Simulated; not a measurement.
Starting geometry of a relaxation of a model of amorphous Si₃₀N₄₀Ru, as a machine-learned potential (CHGNet) left it. It is a model cell: composition and starting density were chosen by hand, and all elements were melted together.

```xyz
71
Lattice="9.2858 0.0000 0.0000 0.0000 9.2858 0.0000 0.0000 0.0000 9.2858" Properties=species:S:1:pos:R:3 pbc="T T T"
Si     3.6003     6.9657     4.1573
Si     3.7470     3.8734     4.4269
Si     9.0167     5.3228     3.4530
Si     2.3722     7.9757     1.7313
Si     5.1692     8.6857     1.9997
Si     0.7015     2.9059     9.2689
Si     0.2102     0.3688     6.2648
Si     0.1075     5.8500     0.6322
Si     8.4581     2.5198     4.8183
Si     5.2192     6.7511     8.8762
Si     2.3551     5.5921     8.7613
Si     7.8881     8.0734     8.3884
Si     2.9573     6.9332     6.5678
Si     7.3827     4.7151     8.3759
Si     6.4325     3.2293     3.4458
Si     7.1857     0.1022     4.3550
Si     3.3303     0.9532     0.0435
Si     7.5857     2.3640     7.5879
Si     7.4185     7.5971     1.7673
Si     6.7564     4.7188     5.5001
Si     2.4726     5.1264     2.0855
Si     2.1563     2.0302     4.8635
Si     9.2070     6.5441     6.5188
Si     4.9907     3.9991     0.5996
Si     1.3258     2.7634     2.7194
Si     5.9986     7.3589     6.0633
Si     5.6246     0.2330     7.2824
Si     0.5671     0.1722     1.2649
Si     2.8675     1.9232     7.0971
Si     0.8065     7.9616     4.2605
N      8.3241     6.2369     8.4989
N      0.6449     2.2780     4.1547
N      0.9495     4.5600     9.1640
N      2.1167     9.0797     0.4665
N      0.2500     6.3651     4.6782
N      7.3024     6.2837     5.8927
N      3.6237     6.7793     8.2346
N      1.8721     0.8822     6.1183
N      8.7063     1.9152     6.4160
N      2.9971     2.5561     3.3845
N      3.4172     4.5900     0.7561
N      5.8329     5.1447     8.9426
N      0.9572     4.4257     2.5929
N      2.2316     2.2387     8.6488
N      5.8588     7.4594     0.9973
N      2.3760     7.7898     5.0736
N      5.4389     4.0134     4.6129
N      8.4150     8.6020     0.6938
N      5.9329     3.4405     1.9066
N      4.4972     6.6426     5.6298
N      4.6518     0.8544     1.1771
N      6.9808     3.8414     6.9249
N      7.1227     1.7783     4.0281
N      9.0827     8.2433     7.1823
N      3.0314     3.1864     5.9002
N      6.6390     8.5351     2.9951
N      8.3279     6.1186     2.0199
N      3.8034     7.8848     2.7027
N      3.2709     5.3529     3.5985
N      7.9027     4.1521     4.1938
N      4.1150     0.8848     7.7057
N      1.0669     8.5408     2.6727
N      6.8636     0.9388     8.1661
N      8.1382     3.1656     9.0210
N      6.0465     9.0425     5.6244
N      0.5895     1.9056     1.4277
N      1.5813     6.0075     7.0944
N      6.0913     7.8078     7.7748
N      8.8377     9.0549     4.7677
N      1.7714     6.4864     1.0493
Ru     6.2156     2.0184     0.4892
```

Level of theory: PBE, scalar-relativistic without spin-orbit coupling (plane waves to 420 eV, PAW). Sampling: the zone centre alone; Fermi-Dirac width 0.01 eV; collinear spin, started from moments on atoms; no Hubbard U, moments started parallel, and no other order was tried (the moments died out). The cell may change its shape at fixed volume.

Neighbours within Si-Si 2.60 Å, Si-N 2.30 Å, Si-Ru 2.83 Å, N-N 1.70 Å, N-Ru 2.39 Å, Ru-Ru 3.21 Å count as bonded. Two cations that share two anions don't count as bonded, nor two that share one unless they lie closer than Si-Si 2.38 Å, Si-Ru 2.75 Å, Ru-Ru 3.12 Å.

Q: What does the relaxation do?

A: The energy falls by 32 meV/atom in 27 steps, and the largest force component goes from 1.81 to 0.017 eV/Å. The run converged. Stress components of up to 6.6 GPa stay. Mean coordination at one set of cut-offs (metal atoms count anions alone where O, N, F or Cl are present): Si 4.07 to 4.07, N 3.12 to 3.12, Ru 4.00 to 4.00.

Q: Which 12 atoms move most, and how (Å, apart from the cell's own change and a common shift)?

A: 
```
atom     dx     dy     dz
----  -----  -----  -----
Si12  -0.11   0.55   0.00
Si23  -0.14   0.07   0.50
N41    0.16   0.15   0.10
N35   -0.08   0.01  -0.20
Si8   -0.01  -0.19   0.11
N63    0.05  -0.08  -0.18
N54   -0.03   0.12   0.15
N31    0.06  -0.18   0.02
N47    0.03   0.13  -0.13
N33    0.15  -0.04   0.08
N49    0.16  -0.06  -0.03
Si27  -0.09  -0.07  -0.12
```
